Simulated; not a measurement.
Base system: SnSe₂ in the CdI2 type structure (space group P-3m1, No. 164; a = 3.840 Å, c = 6.007 Å; layered, stacked along the Cartesian z axis).

Structures relaxed with the program, PBE-D3(BJ), PAW, cutoff 420 eV, without spin-orbit coupling.

Base:

Simulated powder pattern, Co Kα, λ = 1.79026 Å (kinematic, ideal powder, no thermal factors, no anomalous dispersion; the 10 strongest lines at most, above 2 %, up to 2θ = 90°):

```tsv
2θ (°)	I/Imax (%)	hkl
17.14	31	(001)
35.84	100	(011)
47.36	52	(102)
55.57	32	(110)
58.61	7.6	(111)
62.91	15	(103)
67.91	16	(201)
75.95	13	(022)
80.47	7.8	(113)
88.81	6.3	(023)
```

After one change:

Simulated powder pattern, Co Kα, λ = 1.79026 Å (kinematic, ideal powder, no thermal factors, no anomalous dispersion; the 10 strongest lines at most, above 2 %, up to 2θ = 90°):

```csv
2θ (°),I/Imax (%)
17.27,29
35.94,100
47.60,51
55.65,32
58.72,7.2
63.33,14
68.04,16
76.19,13
80.89,8.3
89.25,6.1
```

**Question.** What was done to the base?
(A) pressure 7.5 GPa
(B) pressure 0.3 GPa
(C) pressure −1 GPa
(D) pressure 0.7 GPa

**Answer.** B, pressure 0.3 GPa. Its volume per atom is 25.31 Å³ against 25.57 Å³, and its space group is P-3m1 (No. 164).

A case with no gap was solved on a k-mesh chosen for an insulator, which is coarse for it. Load acts through the strain it causes; cell and atoms are relaxed under it. Whether these cells are dynamically stable was not tested. No other phases were tried under pressure. All final runs are without spin polarisation.
